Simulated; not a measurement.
The reference is TlBiS2 (space group R-3m, No. 166; a = 4.085 Å, c = 21.696 Å (hexagonal axes)). Axes: x lies along a and z along c of the hexagonal cell.

Level of theory: Kohn–Sham DFT with the PBEsol functional, run with PAW and 420 eV plane waves, without spin-orbit coupling.

Now apply this change: the cell is stretched by 1.80 % along z with no lateral relaxation; the atoms relax in the strained cell.

Predict the stress tensor and what it implies for the stiffness.

Stress of the strained cell less that of the base (GPa, compression positive):
```
  -0.58    0.00    0.00
   0.00   -0.58    0.00
   0.00    0.00   -1.09
```

Then −Δσ_ii/ε with ε = 0.0180 gives secant stiffness values (nonlinear terms included at this strain): C33 ≈ 61 GPa, C13 ≈ 32 GPa and C23 ≈ 32 GPa.

No phonon test of stability was made.
